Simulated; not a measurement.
Consider this model of molten germanium telluride (Ge32Te64). The frame is taken from the liquid, at a set temperature of 1150 K (mean kinetic temperature of the stretch 1129 K), run with the CHGNet potential and a short-range wall. The volume is set by the preparation, not predicted. It is a model cell: composition and starting density were chosen by hand, and all elements were melted together. Levels lie close to the Fermi energy in this frame, and no moments were tried. The stretch lasted under a few ps.

```
GeTe2
1.0
   14.83558     0.00000     0.00000
    0.00000    14.83558     0.00000
    0.00000     0.00000    14.83558
Ge Te
32 64
Direct
  0.12129   0.99881   0.96056
  0.86205   0.91297   0.39753
  0.59898   0.48596   0.68669
  0.98690   0.23187   0.42961
  0.48479   0.89970   0.33314
  0.72930   0.83005   0.89635
  0.55859   0.06607   0.63485
  0.83856   0.95177   0.06721
  0.70495   0.14037   0.21106
  0.29536   0.54758   0.16875
  0.86048   0.26529   0.00380
  0.02542   0.75864   0.88592
  0.87685   0.23230   0.79057
  0.42483   0.74722   0.56855
  0.43791   0.56549   0.88748
  0.09049   0.28780   0.64948
  0.36742   0.19787   0.50386
  0.92272   0.65379   0.57481
  0.48519   0.00496   0.96710
  0.39797   0.59707   0.30156
  0.04083   0.57972   0.00566
  0.25937   0.21278   0.98439
  0.13762   0.03875   0.23086
  0.23236   0.46591   0.79581
  0.30874   0.94875   0.70500
  0.71150   0.54001   0.06856
  0.07075   0.54731   0.19549
  0.72977   0.36402   0.47596
  0.09383   0.61654   0.40188
  0.98237   0.81918   0.27769
  0.63120   0.85774   0.52995
  0.73224   0.49686   0.33854
  0.30327   0.70642   0.42333
  0.29886   0.83448   0.01676
  0.40125   0.85071   0.85819
  0.55428   0.40286   0.85885
  0.89236   0.46045   0.58611
  0.91814   0.60627   0.27779
  0.70698   0.25793   0.87437
  0.65521   0.99653   0.74650
  0.55962   0.75106   0.40231
  0.65825   0.34860   0.28741
  0.11972   0.60731   0.60145
  0.81095   0.41689   0.12551
  0.00346   0.18752   0.89836
  0.24877   0.48412   0.34947
  0.64700   0.51763   0.48546
  0.96988   0.41538   0.88168
  0.04736   0.74475   0.09398
  0.66362   0.02473   0.39344
  0.26339   0.35217   0.12849
  0.52781   0.32201   0.54464
  0.63754   0.25294   0.08347
  0.98780   0.83964   0.64844
  0.46013   0.96029   0.53495
  0.41563   0.56942   0.69274
  0.44450   0.43988   0.34542
  0.85817   0.31998   0.33230
  0.63930   0.61074   0.89832
  0.51425   0.63661   0.08489
  0.60708   0.86186   0.01769
  0.60627   0.71169   0.63679
  0.98780   0.04718   0.34177
  0.32808   0.80952   0.27304
  0.34133   0.11739   0.33144
  0.50654   0.15789   0.84952
  0.13484   0.90095   0.34768
  0.97329   0.94216   0.86048
  0.93005   0.61650   0.79690
  0.76513   0.02269   0.92545
  0.64532   0.97639   0.17751
  0.85738   0.96781   0.56703
  0.81108   0.80360   0.20268
  0.38123   0.10729   0.08917
  0.87151   0.15591   0.14998
  0.17741   0.28521   0.80261
  0.14905   0.22039   0.46825
  0.66045   0.60739   0.22709
  0.68763   0.15461   0.52458
  0.39064   0.43713   0.96715
  0.84410   0.73949   0.02159
  0.25470   0.81301   0.62603
  0.20615   0.84315   0.80399
  0.02713   0.97659   0.10734
  0.05337   0.37706   0.04269
  0.26199   0.47471   0.60408
  0.77378   0.63930   0.67726
  0.42517   0.27067   0.68337
  0.19764   0.61274   0.88217
  0.76123   0.38203   0.70911
  0.20206   0.08534   0.63662
  0.02072   0.45722   0.43459
  0.13973   0.21449   0.17543
  0.82310   0.73762   0.42128
  0.26962   0.06379   0.89300
  0.90016   0.16745   0.59369
```

Method: PBE, scalar-relativistic without spin-orbit coupling, PAW (unnamed code default set, large-core Te) (plane waves to 420 eV). Sampling: the zone centre alone; Fermi-Dirac width 0.1 eV; no spin polarisation. One k-point is coarse where levels lie close to the Fermi energy, as here: forces can move by some tenths of an eV/Å on a denser mesh.

### Question
What static pressure (without the ions' kinetic part) does the frame have on this sampling and cutoff?

### Answer
1.34 GPa

### Question
Give the DFT forces beside those of the CHGNet potential, and the mean absolute difference of the components.

### Answer

| atom | Fx | Fy | Fz | Fx CHGNet | Fy CHGNet | Fz CHGNet |
|---|---|---|---|---|---|---|
| Ge1 | -0.54 | -0.45 | -0.44 | -0.24 | -0.38 | -0.28 |
| Ge2 | -0.74 | -0.17 | -0.53 | -0.05 | 0.03 | -0.06 |
| Ge3 | -0.03 | -0.11 | 0.18 | -0.10 | -0.27 | 0.19 |
| Ge4 | -1.36 | -0.74 | 0.04 | -1.32 | -0.34 | 0.16 |
| Ge5 | -0.04 | 0.57 | 0.14 | -0.47 | 0.12 | -0.13 |
| Ge6 | 0.32 | 0.00 | -0.38 | 0.39 | 0.08 | -0.20 |
| Ge7 | -0.63 | 1.49 | -0.58 | -0.33 | 1.16 | -0.55 |
| Ge8 | 0.10 | -0.04 | 1.02 | -0.25 | -0.24 | 0.46 |
| Ge9 | -0.45 | 0.70 | 0.08 | -0.16 | 0.36 | -0.16 |
| Ge10 | -0.65 | -0.42 | -0.06 | -0.29 | -0.48 | 0.14 |
| Ge11 | -0.11 | 0.53 | -0.05 | -0.15 | 0.08 | 0.12 |
| Ge12 | -0.02 | -0.01 | -0.06 | -0.26 | 0.03 | -0.22 |
| Ge13 | -0.66 | 0.29 | -1.13 | -0.57 | 0.26 | -0.85 |
| Ge14 | 0.31 | 0.06 | -0.25 | 0.12 | -0.24 | -0.10 |
| Ge15 | 1.13 | 3.54 | -1.64 | 1.30 | 2.40 | -1.21 |
| Ge16 | -0.48 | -0.29 | -0.87 | 0.15 | -0.47 | -0.69 |
| Ge17 | -0.42 | -0.37 | -0.44 | -0.01 | -0.04 | -0.27 |
| Ge18 | 0.23 | 0.71 | -0.26 | 0.44 | 0.46 | -0.03 |
| Ge19 | -0.19 | 0.26 | -0.62 | -0.33 | 0.48 | -0.24 |
| Ge20 | 0.27 | 1.00 | -0.37 | -0.12 | 0.63 | -0.23 |
| Ge21 | 0.30 | -0.32 | -0.27 | 0.38 | -0.40 | 0.10 |
| Ge22 | 0.15 | 0.62 | 0.86 | 0.24 | 0.38 | 0.81 |
| Ge23 | 0.69 | 0.31 | 0.65 | 0.89 | 0.52 | 0.31 |
| Ge24 | 0.51 | -0.79 | -0.24 | 0.01 | -0.15 | -0.47 |
| Ge25 | 1.32 | 2.73 | 0.10 | 0.92 | 2.25 | 0.41 |
| Ge26 | -0.25 | 0.73 | -0.54 | -0.64 | 0.47 | -0.76 |
| Ge27 | 0.39 | 0.19 | -0.39 | -0.19 | 0.26 | -0.19 |
| Ge28 | 0.74 | -1.13 | 0.51 | 0.52 | -1.10 | 0.18 |
| Ge29 | 0.34 | 0.32 | 0.19 | 0.21 | -0.03 | 0.08 |
| Ge30 | -0.09 | -0.83 | -0.47 | 0.06 | -0.29 | -0.15 |
| Ge31 | 0.45 | 0.66 | -0.12 | 0.21 | 0.38 | -0.04 |
| Ge32 | 1.55 | 0.10 | -0.34 | 1.19 | 0.17 | -0.31 |
| Te33 | -0.41 | -0.28 | 0.77 | -0.03 | -0.28 | 0.29 |
| Te34 | -0.10 | -0.16 | -0.05 | 0.10 | 0.34 | -0.38 |
| Te35 | 0.63 | 0.20 | 0.86 | 0.28 | -0.10 | 0.34 |
| Te36 | 0.02 | 0.09 | -0.20 | -0.12 | 0.40 | -0.13 |
| Te37 | 0.48 | -0.33 | -0.36 | 0.16 | -0.17 | -0.20 |
| Te38 | 0.32 | 0.19 | -0.25 | 0.71 | -0.19 | 0.00 |
| Te39 | 0.14 | -0.38 | 0.52 | 0.24 | 0.01 | 0.15 |
| Te40 | 0.89 | -1.12 | 0.99 | 0.78 | -0.76 | 0.99 |
| Te41 | -0.26 | -0.14 | -0.32 | 0.04 | 0.04 | -0.23 |
| Te42 | -1.14 | -1.23 | 0.00 | -0.50 | -0.86 | -0.16 |
| Te43 | 0.01 | 0.09 | -0.39 | -0.09 | -0.09 | -0.37 |
| Te44 | 0.75 | -0.43 | -0.16 | 0.61 | -0.60 | -0.26 |
| Te45 | 0.79 | -0.91 | 0.70 | 0.13 | -0.49 | 0.46 |
| Te46 | -0.47 | -0.07 | -0.21 | -0.01 | -0.10 | -0.34 |
| Te47 | -0.79 | 1.23 | 0.72 | -0.95 | 1.04 | 1.00 |
| Te48 | -0.57 | 0.48 | -0.56 | -0.10 | 0.37 | 0.03 |
| Te49 | 0.76 | 0.06 | 0.50 | 0.36 | -0.40 | -0.07 |
| Te50 | 0.46 | -0.30 | -0.35 | 0.02 | -0.14 | -0.13 |
| Te51 | 0.64 | 0.80 | 0.09 | 0.24 | 0.44 | 0.07 |
| Te52 | 0.26 | 0.44 | -0.44 | -0.05 | -0.07 | -0.39 |
| Te53 | -0.21 | -0.11 | -0.31 | 0.10 | -0.23 | 0.20 |
| Te54 | -0.49 | 0.02 | -0.38 | -0.51 | -0.05 | -0.23 |
| Te55 | -0.55 | -0.88 | -0.52 | -0.16 | -0.46 | -0.39 |
| Te56 | -0.29 | 0.10 | -0.24 | 0.01 | -0.03 | -0.09 |
| Te57 | 0.38 | -1.33 | 0.39 | -0.08 | -0.44 | 0.08 |
| Te58 | -0.10 | 0.33 | -0.07 | -0.05 | -0.01 | 0.05 |
| Te59 | 0.07 | -0.10 | 0.06 | -0.30 | 0.03 | 0.21 |
| Te60 | -0.27 | -0.02 | -0.08 | 0.19 | -0.25 | 0.03 |
| Te61 | -1.18 | -0.38 | 0.42 | -0.44 | -0.13 | 0.32 |
| Te62 | -0.89 | 0.20 | 0.66 | -0.48 | 0.55 | 0.32 |
| Te63 | 0.23 | 0.80 | 0.16 | -0.25 | 0.27 | 0.34 |
| Te64 | -0.18 | 0.60 | -0.47 | 0.39 | 0.43 | -0.52 |
| Te65 | 0.09 | 0.11 | 0.17 | 0.06 | 0.16 | 0.53 |
| Te66 | -0.32 | -0.25 | 0.24 | -0.23 | -0.43 | -0.10 |
| Te67 | 0.97 | 0.14 | 0.60 | -0.02 | -0.32 | 0.40 |
| Te68 | 0.16 | -0.06 | -0.16 | 0.15 | -0.37 | -0.34 |
| Te69 | 0.14 | 0.06 | 0.27 | 0.21 | 0.27 | 0.31 |
| Te70 | 0.07 | 0.24 | -0.56 | -0.18 | -0.26 | -0.43 |
| Te71 | -0.18 | -0.34 | 0.00 | -0.20 | -0.10 | 0.01 |
| Te72 | 0.46 | -0.68 | 1.01 | 0.46 | -0.42 | 0.51 |
| Te73 | -0.57 | 0.08 | -0.30 | -0.12 | 0.47 | -0.21 |
| Te74 | -0.04 | -0.10 | 0.18 | -0.06 | -0.02 | -0.11 |
| Te75 | 0.51 | -0.78 | 0.21 | 0.07 | -0.16 | -0.11 |
| Te76 | 0.69 | 0.50 | 0.24 | 0.32 | 0.00 | 0.09 |
| Te77 | 1.82 | 0.03 | 0.83 | 1.30 | 0.09 | 0.74 |
| Te78 | -0.84 | 1.25 | -0.98 | -0.94 | 0.80 | -0.52 |
| Te79 | -0.24 | 0.10 | 0.04 | -0.26 | -0.03 | 0.19 |
| Te80 | -1.26 | -3.28 | 1.68 | -0.80 | -2.29 | 1.29 |
| Te81 | -0.26 | 0.09 | -0.28 | -0.17 | 0.21 | -0.24 |
| Te82 | -0.84 | -1.74 | -1.70 | -0.60 | -1.50 | -1.71 |
| Te83 | -1.43 | -1.05 | 1.14 | -0.90 | -0.45 | 1.19 |
| Te84 | -0.36 | -0.51 | -0.08 | -0.27 | -0.19 | 0.19 |
| Te85 | 0.32 | -0.04 | 0.85 | 0.01 | 0.66 | 0.11 |
| Te86 | -0.31 | 0.04 | 0.26 | -0.22 | 0.04 | 0.40 |
| Te87 | 0.21 | -0.20 | 0.67 | 0.31 | 0.10 | 0.46 |
| Te88 | -0.48 | -0.50 | 0.72 | -0.43 | -0.61 | 0.27 |
| Te89 | -0.44 | 0.31 | 0.58 | -0.42 | 0.09 | 0.52 |
| Te90 | -0.30 | -0.31 | 0.25 | 0.07 | -0.07 | -0.05 |
| Te91 | 0.15 | 0.34 | -0.26 | 0.01 | 0.12 | -0.08 |
| Te92 | 0.08 | -0.62 | -0.16 | -0.13 | -0.22 | 0.18 |
| Te93 | -0.20 | 0.43 | -0.33 | 0.03 | 0.08 | -0.03 |
| Te94 | -0.01 | -0.18 | 0.50 | 0.18 | -0.14 | 0.31 |
| Te95 | 0.73 | -0.18 | -0.93 | 0.56 | 0.08 | -0.58 |
| Te96 | 0.62 | 0.49 | 0.14 | 0.43 | 0.27 | 0.02 |
(forces in eV/Å)
Mean absolute difference 0.264 eV/Å against an r.m.s. DFT component of 0.66 eV/Å.
